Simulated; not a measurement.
## Input and output of a self-consistent single point for TiCrB₄ (P6/mmm, 6 atoms in the cell) (unnamed code)

Computed with LDA (PW92), PAW files made with PBE (plane waves; the unnamed code).

Input as run:

Unnamed-code input:
```yaml
# TiCrB4
crystal:
  lattice:
    - [3.016330, 0.000000, 0.000000]
    - [-1.508165, 2.612218, 0.000000]
    - [0.000000, 0.000000, 6.131630]
  atoms:
    - { symbol: Ti, position: [0.000000, 0.000000, 0.500000] }
    - { symbol: Cr, position: [0.000000, 0.000000, 0.000000] }
    - { symbol: B, position: [0.333333, 0.666667, 0.759590] }
    - { symbol: B, position: [0.666667, 0.333333, 0.240410] }
    - { symbol: B, position: [0.666667, 0.333333, 0.759590] }
    - { symbol: B, position: [0.333333, 0.666667, 0.240410] }
kpoints:
  mp_grid: { grid: [10, 10, 5] }
hamiltonian:
  xc: lda
  pseudopotentials: { paw: { folder: ./paw }, kind: paw }
scf:
  occupations: { method: gaussian, width: 0.136 }
output:
  forces: true
  eigenvalues: true
  stress: true
```

Output, abridged:

```
WARN the atoms were moved onto the symmetric positions of the space group found under crystal.symmetry.tolerance 1.0e-5 (fractional …
WARN basis.ecutwfc = 420 eV, the default
WARN dft: RAYON_NUM_THREADS=1 ignored (pool sized by the plan → 1); use --threads N
Pseudopotentials: kind: paw
Pseudopotential: Ti, paw, valence charge 12
Pseudopotential: Cr, paw, valence charge 14
Pseudopotential: B, paw, valence charge 3
Crystal: 6 atoms, lattice volume = 48.313 Å³
Basis set: ecut = 420 eV, 933 PW (Γ)
Bands: 25, of which v1, the nominal top of the filled ones, is band 19 counted from 1 (18 counted from 0)
Symmetry: 24 space group operations
Space group: P6/mmm (ITA 191), of the structure as read, at distance tolerance 3.6e-5 Å
k-points: 42 of 500
PAW frozen core: Ti, regenerated for the run's functional, and the local potential with it
PAW frozen core: Cr, regenerated for the run's functional, and the local potential with it
PAW frozen core: B, regenerated for the run's functional, and the local potential with it
Initial density: superposition of atomic densities (chi_scale 0.1, normalization cell, long waves kept (reshape's long-wave potential 0.04 eV rms))
Initial wavefunctions: pseudopotential atomic-orbital guess
Eigensolver: davidson
Functional: x = slater, c = lda
SCF iter   1: F=—  HF=-6387.100458 eV  |F-HF|=—  |Δ(HF+E_count)|=         —  Δρ=3.22e-1  dr2=9.64e1  ethr=3.10e-3  ⟨swp⟩=5.1  Hψ=3963  notcnv=0
all-band conjugate gradients solve this SCF's bands
preconditioner: auto → Kerker (q_TF=auto, 2.621 Å⁻¹)
SCF iter   2: F=—  HF=-6377.652831 eV  |F-HF|=—  |Δ(HF+E_count)|=    9.45e0  Δρ=4.99e-2  dr2=2.73e0  ethr=3.10e-3  ⟨swp⟩=4.0  Hψ=2908  notcnv=0  defer=34
SCF iter   3: F=—  HF=-6377.062862 eV  |F-HF|=—  |Δ(HF+E_count)|=   5.90e-1  Δρ=2.48e-2  dr2=5.61e-1  ethr=3.10e-3  ⟨swp⟩=3.4  Hψ=2302  notcnv=0  defer=21
SCF iter   4: F=—  HF=-6376.942251 eV  |F-HF|=—  |Δ(HF+E_count)|=   1.21e-1  Δρ=4.89e-3  dr2=1.92e-2  ethr=1.48e-3  ⟨swp⟩=2.0  Hψ=1897  notcnv=0  defer=21
SCF iter   5: F=—  HF=-6376.937701 eV  |F-HF|=—  |Δ(HF+E_count)|=   4.55e-3  Δρ=3.64e-3  dr2=2.65e-3  ethr=5.06e-5  ⟨swp⟩=2.2  Hψ=1465  notcnv=0  defer=20
SCF iter   6: F=—  HF=-6376.936585 eV  |F-HF|=—  |Δ(HF+E_count)|=   1.12e-3  Δρ=7.32e-4  dr2=6.75e-4  ethr=6.98e-6  ⟨swp⟩=2.2  Hψ=1523  notcnv=0  defer=20
SCF iter   7: F=—  HF=-6376.936548 eV  |F-HF|=—  |Δ(HF+E_count)|=   3.72e-5  Δρ=2.68e-4  dr2=4.77e-5  ethr=1.78e-6  ⟨swp⟩=2.1  Hψ=1423  notcnv=0  defer=20
SCF iter   8: F=—  HF=-6376.936544 eV  |F-HF|=—  |Δ(HF+E_count)|=   4.01e-6  Δρ=1.22e-4  dr2=9.91e-6  ethr=1.26e-7  ⟨swp⟩=2.0  Hψ=1250  notcnv=0  defer=20
SCF iter   9: F=—  HF=-6376.936543 eV  |F-HF|=—  |Δ(HF+E_count)|=   7.96e-7  Δρ=2.67e-5  dr2=5.95e-7  ethr=2.61e-8  ⟨swp⟩=1.8  Hψ=1110  notcnv=0  defer=20
SCF iter  10: F=-6376.936543 eV  HF=-6376.936543 eV  |F-HF|=8.21e-8  |Δ(HF+E_count)|=   4.69e-8  Δρ=9.76e-6  dr2=8.52e-8  ethr=2.63e-10  ⟨swp⟩=7.4  Hψ=3956  notcnv=0
SCF 1 converged in 10 iterations: F = -6376.936543 eV  dr2 = 8.52e-8
SCF converged after 10 iterations
Free energy (F): -6376.936543 eV
Harris-Foulkes:  -6376.936543 eV  (|F-HF|=8.21e-8)
Internal energy: -6376.903250 eV  (E = F + TS)
E sigma→0 (E₀):  -6376.919897 eV
Entropy (-TS):   -0.033292 eV (-5.549 meV/atom)
Fermi energy:    15.900231 eV
--- Per-component energies (eV) ---
  E_band       = -230.641877
  E_kinetic    = 791.345186
  E_local      = -2263.948844  (includes V_loc(G=0)·N_el)
  E_nonlocal   = 144.555883
  E_hartree    = 1004.111011
  E_xc         = -365.961818
  E_vxc        = -453.077602  (∫ρ·V_xc dr)
  E_paw        = -2447.194736  (= ΣΔE_a)
  E_vpaw       = -457.749191  (= ΣTr[D̂ρ^β])
  E_aug_tail   = 0.000812  (compensation charges beyond the density's cutoff)
  E_ewald      = -3240.685158
  E_core_change = 0.874413  (= ΣΔE_core)
  E_smearing   = -0.033292  (= −TS)
  E_closure    = 0.000000  (closes the sum)
  Σ components = -6376.936543   (vs F -6376.936543, Δ=0.00e0)
--- Forces (eV/Å), atoms counted from 1 ---
  atom   1  Ti    -0.00000000    -0.00000000     0.00000000
  atom   2  Cr    -0.00000000    -0.00000000     0.00000000
  atom   3  B      0.00000000     0.00000000     0.01300409
  atom   4  B     -0.00000000    -0.00000000    -0.01300409
  atom   5  B      0.00000000    -0.00000000     0.01300409
  atom   6  B     -0.00000000     0.00000000    -0.01300409
  max |Σ_I F_I| component: 5.55e-17 eV/Å
--- Stress (GPa, compression-positive) ---
      -13.812306       0.000000      -0.000000
        0.000000     -13.812306       0.000000
       -0.000000       0.000000     -14.262559
  P = ⅓ Tr σ = -13.9624 GPa (-139.624 kbar)
  The stress holds the Pulay correction. Without it, at fixed plane waves, as pw.x and ABINIT print it: P = -14.1409 GPa
--- Band table (eV; the first three rows and the last of 42) ---
  k-point 0: bands = ["-55.6770", "-40.5115", "-27.4868", "-27.3026", "-27.3026", "-17.3441", "-16.8501", "-16.8501", "1.7311", "4.0391", "7.5294", "12.2632", "12.2632", "13.0416", "13.6728", "14.2238", "14.2238", "14.9291", "14.9291", "15.3673", [...]
  k-point 1: bands = ["-55.6770", "-40.5115", "-27.4867", "-27.3026", "-27.3026", "-17.3448", "-16.8501", "-16.8501", "1.8727", "3.6832", "8.0509", "12.0660", "12.3564", "12.3564", "14.2551", "14.2551", "14.3096", "14.3096", "14.3951", "16.1452", [...]
  k-point 2: bands = ["-55.6770", "-40.5115", "-27.4864", "-27.3026", "-27.3026", "-17.3460", "-16.8501", "-16.8501", "2.2550", "3.0273", "9.1999", "10.7025", "12.5735", "12.5735", "13.6457", "13.6457", "14.4804", "14.4804", "15.0678", "16.2931", [...]
  k-point 41: bands = ["-55.6579", "-40.4438", "-27.4573", "-27.4220", "-27.3930", "-17.2444", "-17.1900", "-17.1062", "6.2305", "6.5610", "7.2484", "7.5438", "8.6329", "9.1005", "12.0606", "12.4706", "12.6976", "13.1548", "15.8945", "16.6132", [...]
```

The run converged in 10 iterations.

The starting cell comes from a database of computed structures (which also holds hypothetical and non-ambient phases and stackings), without a prior relaxation at this level. Spin polarisation is off. With a pressure of about -14 GPa the cell is away from its equilibrium volume at this level. The unnamed code's pressure includes its estimate of the finite-basis (Pulay) stress.
